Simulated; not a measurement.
# From total energies to the order of phases: HfO2 with one Nb and one N

Cells of 16 cation and 32 anion sites of HfO2, atoms and cell relaxed at PBE from the phase named, static lattice at 0 K. Energies are per cation site over the monoclinic cell of the same make-up. Metal guests replace cations. N or F replaces O. Two guests sit on neighbouring sites. These are ordered model cells; other placings weren't searched. A relaxation keeps the symmetry of its start, so cells that end above P1 had no distortion open that lowers it, and may be saddles; none was kicked.

Plane-wave PAW runs of the program, PBE at 420 eV, r2SCAN at 500 eV on the PBE geometry, without spin–orbit coupling or a Hubbard term. No spin polarisation.

```
phase                   total energy of the cell, PBE (eV)  volume (Å³)  highest filled to lowest empty level, PBE (eV)  space group at the end
----------------------  ----------------------------------  -----------  ----------------------------------------------  ----------------------
monoclinic                                     -258431.008        566.8                                            3.23                      P1
polar orthorhombic                             -258429.694        547.2                                            3.15                      P1
antipolar orthorhombic                         -258429.821        541.6                                            3.06                      P1
tetragonal                                     -258428.731        554.7                                            3.11                      Cm
```

Q: Give each phase's energy per cation site against the monoclinic cell, and name the lowest of the phases shown.

A: 
- polar orthorhombic: (-258429.694 − (-258431.008)) eV / 16 = +82 meV
- antipolar orthorhombic: (-258429.821 − (-258431.008)) eV / 16 = +74 meV
- tetragonal: (-258428.731 − (-258431.008)) eV / 16 = +142 meV

The monoclinic cell is the lowest of those shown, at 0 K; surfaces, strain and heat, which films add, aren't in these numbers. On the same geometries r2SCAN gives +64 meV (polar orthorhombic), +50 meV (antipolar orthorhombic), +136 meV (tetragonal).
